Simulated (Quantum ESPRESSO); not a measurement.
A relaxation of the atoms of Ge3N4 (the high-pressure spinel phase, Fd-3m, with its atoms displaced to P1; 14 atoms in the cell) with Quantum ESPRESSO.

Method of the run: revPBE, GBRV 1.5 ultrasoft (PBE) pseudopotentials (plane waves; Quantum ESPRESSO).

Input:

```fortran
&CONTROL
   calculation = 'relax',
   prefix = 'scf',
   outdir = './tmp',
   pseudo_dir = './',
   forc_conv_thr = 1.9e-04,
/
&SYSTEM
   ibrav = 0,
   nat = 14,
   ntyp = 2,
   ecutwfc = 50,
   ecutrho = 250,
   occupations = 'smearing',
   smearing = 'gauss',
   degauss = 0.00147,
   input_dft = 'revpbe',
/
&ELECTRONS
   conv_thr = 1.0e-11,
   mixing_beta = 0.4,
/
&IONS
/
ATOMIC_SPECIES
Ge    72.6300  ge_pbe_v1.4.uspp.F.UPF
N     14.0070  n_pbe_v1.2.uspp.F.UPF
ATOMIC_POSITIONS {angstrom}
Ge    5.2523840150    5.2607150665    5.2349878062
Ge    5.2713029689    3.1393172446    3.1683249090
Ge    3.1440364959    3.1599309341    5.2431049183
Ge    3.1685262637    5.2394805334    3.0961434367
Ge    0.0152358405    0.0010361378    0.0130586926
Ge    2.0666461176    2.0774689338    2.1019587016
N     5.1275189192    3.2277665003    5.1895529526
N     7.2535311201    7.2773497056    7.2772028844
N     3.2047197746    5.1457457163    5.1719973379
N     5.2959479476    5.2873568129    7.2678398899
N     5.1870569930    5.1448060609    3.2217426382
N     7.3039285286    5.3466893371    5.3239907873
N     3.1976010463    3.2323389304    3.2119811292
N     5.3374689689    7.2858988914    5.3040147211
K_POINTS {automatic}
4 4 4  0 0 0
CELL_PARAMETERS {angstrom}
   0.0000000000     4.1948900000     4.1948900000
   4.1948900000     0.0000000000     4.1948900000
   4.1948900000     4.1948900000     0.0000000000
```

Log, with long lists cut:

```
     Self-consistent Calculation

     iteration #  1     ecut=    50.00 Ry     beta= 0.40

     total energy              =   -1442.70113123 Ry
     estimated scf accuracy    <       3.44279848 Ry

     iteration #  2     ecut=    50.00 Ry     beta= 0.40

     total energy              =   -1443.49646774 Ry
     estimated scf accuracy    <       0.11160207 Ry

     iteration #  3     ecut=    50.00 Ry     beta= 0.40

     total energy              =   -1443.50190347 Ry
     estimated scf accuracy    <       0.03284338 Ry

   [... 10 blocks of this kind left out ...]

     iteration # 14     ecut=    50.00 Ry     beta= 0.40

     total energy              =   -1443.50495178 Ry
     estimated scf accuracy    <          1.4E-10 Ry

     iteration # 15     ecut=    50.00 Ry     beta= 0.40
     End of self-consistent calculation

     the Fermi energy is    11.6840 ev

!    total energy              =   -1443.50495178 Ry
     estimated scf accuracy    <          9.6E-12 Ry
     smearing contrib. (-TS)   =      -0.00000000 Ry
     internal energy E=F+TS    =   -1443.50495178 Ry

     convergence has been achieved in  15 iterations

     Forces acting on atoms (cartesian axes, Ry/au):

     atom    1 type  1   force =    -0.01913927   -0.00540114    0.01195350
     atom    2 type  1   force =    -0.02350103   -0.01355253   -0.00194632
     atom    3 type  1   force =    -0.00162525    0.01379106   -0.01009008
     atom    4 type  1   force =    -0.01367779   -0.01049475    0.03576429
     atom    5 type  1   force =    -0.00581447   -0.00125394   -0.01045491
   [... lines left out ...]
     Total force =     0.092590     Total SCF correction =     0.000004
     the Fermi energy is    11.7649 ev
!    total energy              =   -1443.51425013 Ry
     Total force =     0.000352     Total SCF correction =     0.000001
     bfgs converged in  13 scf cycles and  12 bfgs steps
     Final energy             =   -1443.5142501291 Ry
   [... lines left out ...]
N                5.3139821544        5.3140273701        7.2706301411
N                5.1732442495        5.1731749772        3.2165247445
N                7.2706438593        5.3140369363        5.3140546579
N                3.2166312733        3.2166977323        3.2166334741
N                5.3138590558        7.2705001509        5.3139525940
End final coordinates

   JOB DONE.
```

The run converged.  The full log also holds: “c_bands:  1 eigenvalues not converged”.

Summary of the result:
```
Property                                                   Value
------------------------------------------------  --------------
Free energy E − TS                                -19640.0119 eV
Top of the valence band (on the code's own zero)        11.07 eV
Gap on the k-point mesh                                  1.63 eV
Largest force (vector length)                         0.004 eV/Å
Relaxation steps                                              12
```

The starting cell comes from a database of computed structures (which also holds hypothetical and non-ambient phases and stackings), without a prior relaxation at this level. Its lattice was rescaled by a random factor within 2.5 % of one. For this run, on top of that: atoms moved at random. The rescaled cell was held fixed, and the atoms went back to the spinel sites.

Cost on one core of a shared machine: roughly 50 min.
